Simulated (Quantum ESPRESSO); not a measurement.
The steps of a band-structure calculation for Y5BiPt2 (I4/mcm, 16 atoms in the cell) with Quantum ESPRESSO.

Level of theory: LDA (PW92), PseudoDojo standard norm-conserving (LDA) pseudopotentials (plane waves; Quantum ESPRESSO).

Step 1 (scf):

```fortran
&CONTROL
  calculation = 'scf'
  prefix = 'Y5BiPt2'
  outdir = './out'
  pseudo_dir = './'
  tprnfor = .true.
  tstress = .true.
/
&SYSTEM
  ibrav = 0
  nat = 16
  ntyp = 3
  ecutwfc = 85
  occupations = 'smearing'
  smearing = 'mp'
  degauss = 0.0073499
/
&ELECTRONS
  conv_thr = 1e-10
  mixing_beta = 0.3
/
ATOMIC_SPECIES
Y     88.9058  Y.upf
Bi   208.9804  Bi.upf
Pt   195.0840  Pt.upf
ATOMIC_POSITIONS {angstrom}
Y     0.000000000    0.000000000    0.000000000
Y     0.000000000    0.000000000    6.901605000
Y     1.216205232    5.120305232    1.879721138
Y     2.687894768   -1.216205232    5.021883862
Y     2.687894768    1.216205232    1.879721138
Y     1.216205232    2.687894768    5.021883862
Y     2.687894768   -1.216205232    8.781326138
Y     1.216205232    5.120305232   -1.879721138
Y     1.216205232    2.687894768    8.781326138
Y     2.687894768    1.216205232   -1.879721138
Bi    0.000000000    0.000000000    3.450802500
Bi    0.000000000    0.000000000   10.352407500
Pt    4.993031572    1.088931572    0.000000000
Pt   -1.088931572    2.815168428    6.901605000
Pt    2.815168428    1.088931572    6.901605000
Pt    1.088931572    2.815168428    0.000000000
K_POINTS {automatic}
1 1 1  0 0 0
CELL_PARAMETERS {angstrom}
  -3.904100000     3.904100000     6.901605000
   3.904100000    -3.904100000     6.901605000
   3.904100000     3.904100000    -6.901605000
```

Step 2 (bands):

```fortran
&CONTROL
  calculation = 'bands'
  prefix = 'Y5BiPt2'
  outdir = './out'
  pseudo_dir = './'
  verbosity = 'high'
/
&SYSTEM
  ibrav = 0
  nat = 16
  ntyp = 3
  ecutwfc = 85
  occupations = 'smearing'
  smearing = 'mp'
  degauss = 0.0073499
  nbnd = 120
/
&ELECTRONS
  conv_thr = 1e-10
  startingwfc = 'random'
  diago_thr_init = 1.0d-6
/
ATOMIC_SPECIES
Y     88.9058  Y.upf
Bi   208.9804  Bi.upf
Pt   195.0840  Pt.upf
ATOMIC_POSITIONS {angstrom}
Y     0.000000000    0.000000000    0.000000000
Y     0.000000000    0.000000000    6.901605000
Y     1.216205232    5.120305232    1.879721138
Y     2.687894768   -1.216205232    5.021883862
Y     2.687894768    1.216205232    1.879721138
Y     1.216205232    2.687894768    5.021883862
Y     2.687894768   -1.216205232    8.781326138
Y     1.216205232    5.120305232   -1.879721138
Y     1.216205232    2.687894768    8.781326138
Y     2.687894768    1.216205232   -1.879721138
Bi    0.000000000    0.000000000    3.450802500
Bi    0.000000000    0.000000000   10.352407500
Pt    4.993031572    1.088931572    0.000000000
Pt   -1.088931572    2.815168428    6.901605000
Pt    2.815168428    1.088931572    6.901605000
Pt    1.088931572    2.815168428    0.000000000
K_POINTS {crystal_b}
13
  0.00000000   0.00000000   0.00000000   6  ! G
  0.00000000   0.00000000   0.50000000   2  ! X
 -0.15999694   0.15999694   0.50000000   3  ! Y
 -0.32999847   0.32999847   0.32999847   5  ! S
  0.00000000   0.00000000   0.00000000   5  ! G
  0.50000000   0.50000000  -0.50000000   3  ! Z
  0.32999847   0.67000153  -0.32999847   3  ! S1
  0.00000000   0.50000000   0.00000000   4  ! N
  0.25000000   0.25000000   0.25000000   3  ! P
  0.50000000   0.50000000  -0.15999694   4  ! Y1
  0.50000000   0.50000000  -0.50000000   1  ! Z
  0.00000000   0.00000000   0.50000000   2  ! X
  0.25000000   0.25000000   0.25000000   1  ! P
CELL_PARAMETERS {angstrom}
  -3.904100000     3.904100000     6.901605000
   3.904100000    -3.904100000     6.901605000
   3.904100000     3.904100000    -6.901605000
```

Step 3 (bands.x):

```fortran
&BANDS
  prefix = 'Y5BiPt2'
  outdir = './out'
  filband = 'bands.dat'
  lsym = .false.
/
```

Output of bands (abridged):

```
     Atomic positions and unit cell read from directory:
     ./out/Y5BiPt2.save/

     Message from routine setup:
     using ibrav=0 with symmetry is DISCOURAGED, use correct ibrav instead
     G-vector sticks info
     --------------------
     sticks:   dense  smooth     PW     G-vecs:    dense   smooth      PW
     Sum        7357    7357   1977               300633   300633   41807

     bravais-lattice index     =            0
   [... lines left out ...]
     unit-cell volume          =    2839.5437 (a.u.)^3
   [... lines left out ...]
    13.1674  13.4921  13.4921  13.6358  13.6358  13.6808  13.9646  13.9795

          k = 0.0943 0.0943 0.0000 ( 37641 PWs)   bands (ev):

   -86.2006 -86.2006 -86.1995 -86.1995 -40.2694 -40.2689 -40.2656 -40.2656
   -40.2322 -40.2312 -40.1966 -40.1966 -40.1941 -40.1940 -40.1935 -40.1926
   -30.1259 -30.1103 -30.1059 -30.1041 -30.0933 -30.0930 -30.0928 -30.0927
   -29.7701 -29.7684 -10.3822 -10.3821 -10.3552 -10.3537 -10.3376 -10.3312
   -10.3034 -10.2871 -10.2820 -10.2783 -10.2475 -10.2453 -10.2411 -10.1849
   -10.1839 -10.1798 -10.1705 -10.1615 -10.1175 -10.1118 -10.1116 -10.1080
   -10.0752 -10.0638 -10.0390 -10.0277 -10.0259 -10.0227 -10.0193 -10.0047
    -9.9982  -9.9901  -9.9843  -9.9828  -9.9167  -9.8449  -9.7353  -9.7348
    -9.7295  -9.7290   1.2881   1.5151   6.7792   7.8599   8.4237   8.4797
     8.5650   8.5679   8.5801   8.6380   8.6547   8.7608   8.7670   8.8349
     8.8683   8.9542   8.9798   9.1227   9.1336   9.1790   9.2162   9.3859
     9.3880   9.4591   9.4595   9.7200   9.7361   9.8103   9.8415  10.0017
    10.2270  10.2721  11.3206  11.5907  11.8765  12.0264  12.1091  12.1915
    12.6620  12.6650  12.6777  12.7214  12.7683  12.9693  13.1091  13.1613
    13.1667  13.4371  13.5008  13.5534  13.5604  13.8232  13.9698  14.0189

   [... 40 blocks of this kind left out ...]
```

Output of bands.x (abridged):

```
     Reading xml data from directory:

     ./out/Y5BiPt2.save/

     G-vector sticks info
     --------------------
     sticks:   dense  smooth     PW     G-vecs:    dense   smooth      PW
     Sum        7357    7357   1977               300633   300633   41807

     Reading collected, re-writing distributed wavefunctions
     high-symmetry point:  0.0000 0.0000 0.0000   x coordinate   0.0000
     high-symmetry point:  0.5660 0.5660 0.0000   x coordinate   0.8004
     high-symmetry point:  0.7471 0.3849 0.0000   x coordinate   1.0565
     high-symmetry point:  0.7471 0.0000 0.0000   x coordinate   1.4414
     high-symmetry point:  0.0000 0.0000 0.0000   x coordinate   2.1884
     high-symmetry point:  0.0000 0.0000 0.6403   x coordinate   2.8288
     high-symmetry point:  0.3849 0.0000 0.6403   x coordinate   3.2136
     high-symmetry point:  0.5660 0.0000 0.3202   x coordinate   3.5814
     high-symmetry point:  0.5660 0.5660 0.3202   x coordinate   4.1474
     high-symmetry point:  0.3849 0.3849 0.6403   x coordinate   4.5574
     high-symmetry point:  0.0000 0.0000 0.6403   x coordinate   5.1017
     high-symmetry point:  0.5660 0.5660 0.0000   x coordinate   5.1017
     high-symmetry point:  0.5660 0.5660 0.3202   x coordinate   5.4218

     Plottable bands (eV) written to file bands.dat.gnu
     Bands written to file bands.dat

   JOB DONE.
```

The starting cell comes from a database of computed structures (which also holds hypothetical and non-ambient phases and stackings), without a prior relaxation at this level. Spin polarisation is off, and so is spin–orbit coupling, which is strong in Bi and Pt. The self-consistent density comes from the Γ point alone, which is too coarse for a metal like this one: the inputs show the order of the steps, but the band energies aren't converged with the k-mesh of step 1.
